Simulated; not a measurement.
Start from BaF$_{2}$ in the fluorite structure (space group Fm-3m, No. 225; a = 6.137 Å).

It is then changed as follows: a fraction x = 0.5 of the Ba sites is given to Ca, ordered in a cell of 6 atoms (starting symmetry P4/mmm) and fully relaxed.

The other end (x = 1) is CaF2 in the fluorite structure (space group Fm-3m, No. 225): 13.27 Å³/atom, gap 7.25 eV.

Levels (PAW): PBEsol (420 eV, no spin-orbit coupling); HSE06 (420 eV, without spin-orbit coupling).

The geometry is relaxed with PBEsol.

- PBEsol band gap = 6.23 eV

**Question.** Predict the band gap from HSE06.

**Answer.** The band gap grows by 2.06 eV to 8.29 eV.

Single points use the geometry relaxed with PBEsol. HSE06 was sampled on its mesh, a few special points and the semilocal edge points, so its gap is an upper bound. Each cell is one ordered arrangement of few atoms, which overstates ordering effects compared with a random alloy. Whether these cells are dynamically stable was not tested.
